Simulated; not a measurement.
## (Ga,In)As alloys, zinc blende start, 16-atom cells

Cells and atoms relaxed. Order is of the mixed sites (0 random, negative unlike neighbours favoured); cells of high symmetry are ordered arrangements. Enthalpies are against end members in the zinc blende type.

These are PBE (plane waves to 420 eV, PAW) values and carry that method's errors. Scalar-relativistic, without spin–orbit coupling; PBE gaps are too small against experiment. In InAs, PBE even puts the s-like conduction state below the top of the valence band, which leaves no gap. The gaps below are read on the k-mesh alone, and where the band edges are inverted, a small gap or none depends on how the cell's symmetry splits the levels. They aren't a trend with composition, nor the gaps of real alloys.

```json
[
 {"site fractions": "(1) Ga 0.125, In 0.875", "space group": "F-43m", "order in the first shell": "-0.14", "volume (Å³/atom)": "28.84", "mixing enthalpy (meV a site of the first mixed sublattice)": "20", "PBE gap (eV)": "0.00"},
 {"site fractions": "(2) Ga 0.250, In 0.750", "space group": "Amm2", "order in the first shell": "-0.11", "volume (Å³/atom)": "28.09", "mixing enthalpy (meV a site of the first mixed sublattice)": "37", "PBE gap (eV)": "0.05"},
 {"site fractions": "(3) Ga 0.250, In 0.750", "space group": "Amm2", "order in the first shell": "-0.11", "volume (Å³/atom)": "28.09", "mixing enthalpy (meV a site of the first mixed sublattice)": "37", "PBE gap (eV)": "0.05"},
 {"site fractions": "(4) Ga 0.375, In 0.625", "space group": "R3m", "order in the first shell": "-0.07", "volume (Å³/atom)": "27.36", "mixing enthalpy (meV a site of the first mixed sublattice)": "49", "PBE gap (eV)": "0.00"},
 {"site fractions": "(5) Ga 0.500, In 0.500", "space group": "Ima2", "order in the first shell": "-0.17", "volume (Å³/atom)": "26.62", "mixing enthalpy (meV a site of the first mixed sublattice)": "49", "PBE gap (eV)": "0.01"},
 {"site fractions": "(6) Ga 0.500, In 0.500", "space group": "Ima2", "order in the first shell": "-0.17", "volume (Å³/atom)": "26.62", "mixing enthalpy (meV a site of the first mixed sublattice)": "49", "PBE gap (eV)": "0.01"},
 {"site fractions": "(7) Ga 0.625, In 0.375", "space group": "R3m", "order in the first shell": "-0.07", "volume (Å³/atom)": "25.92", "mixing enthalpy (meV a site of the first mixed sublattice)": "52", "PBE gap (eV)": "0.00"},
 {"site fractions": "(8) Ga 0.625, In 0.375", "space group": "R3m", "order in the first shell": "-0.07", "volume (Å³/atom)": "25.92", "mixing enthalpy (meV a site of the first mixed sublattice)": "52", "PBE gap (eV)": "0.00"},
 {"site fractions": "(9) Ga 0.625, In 0.375", "space group": "I-4m2", "order in the first shell": "-0.24", "volume (Å³/atom)": "25.88", "mixing enthalpy (meV a site of the first mixed sublattice)": "44", "PBE gap (eV)": "0.00"},
 {"site fractions": "(10) Ga 0.625, In 0.375", "space group": "R3m", "order in the first shell": "-0.07", "volume (Å³/atom)": "25.92", "mixing enthalpy (meV a site of the first mixed sublattice)": "52", "PBE gap (eV)": "0.00"},
 {"site fractions": "(11) Ga 0.625, In 0.375", "space group": "R3m", "order in the first shell": "-0.07", "volume (Å³/atom)": "25.92", "mixing enthalpy (meV a site of the first mixed sublattice)": "52", "PBE gap (eV)": "0.00"},
 {"site fractions": "(12) Ga 0.750, In 0.250", "space group": "Amm2", "order in the first shell": "-0.11", "volume (Å³/atom)": "25.19", "mixing enthalpy (meV a site of the first mixed sublattice)": "42", "PBE gap (eV)": "0.09"},
 {"site fractions": "(13) Ga 0.875, In 0.125", "space group": "F-43m", "order in the first shell": "-0.14", "volume (Å³/atom)": "24.46", "mixing enthalpy (meV a site of the first mixed sublattice)": "25", "PBE gap (eV)": "0.00"}
]
```
